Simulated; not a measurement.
Response to strain in BaTe

Take BaTe in the rock salt structure (space group Fm-3m, No. 225; a = 7.0644 Å) as the base. Axes: x, y, z lie along the cube axes.

Strains are applied to the cell and any free atomic positions relax.

Method: PBE, PAW, cutoff 420 eV, no spin-orbit coupling.

Notes on the quantities. pressure: mean of the normal stresses, compression positive.

```tsv
case	pressure	gap character	smallest direct gap	band gap
base	0.00 GPa	–	2.01 eV	1.66 eV
uniaxial strain ε_zz = −3.00 %	1.02 GPa	indirect, Γ → M	1.89 eV	1.54 eV
uniaxial strain ε_zz = −2.50 %	0.82 GPa	indirect, Γ → M	1.91 eV	1.56 eV
uniaxial strain ε_zz = −1.50 %	0.47 GPa	indirect, Γ → M	1.95 eV	1.60 eV
uniaxial strain ε_zz = −1.00 %	0.30 GPa	indirect, Γ → M	1.97 eV	1.62 eV
uniaxial strain ε_zz = −0.50 %	0.15 GPa	indirect, Γ → M	1.99 eV	1.64 eV
uniaxial strain ε_zz = +0.50 %	-0.14 GPa	indirect, Γ → X	2.01 eV	1.66 eV
uniaxial strain ε_zz = +1.50 %	-0.39 GPa	indirect, Γ → X	2.01 eV	1.67 eV
uniaxial strain ε_zz = +2.00 %	-0.51 GPa	indirect, Γ → M	2.02 eV	1.68 eV
uniaxial strain ε_zz = +3.00 %	-0.73 GPa	indirect, Γ → M	2.02 eV	1.69 eV
```

Spin-orbit coupling, missing from the scalar runs, can matter with Te. Whether these cells are dynamically stable was not tested. Labels are those of the standard path for the cell's own space group.
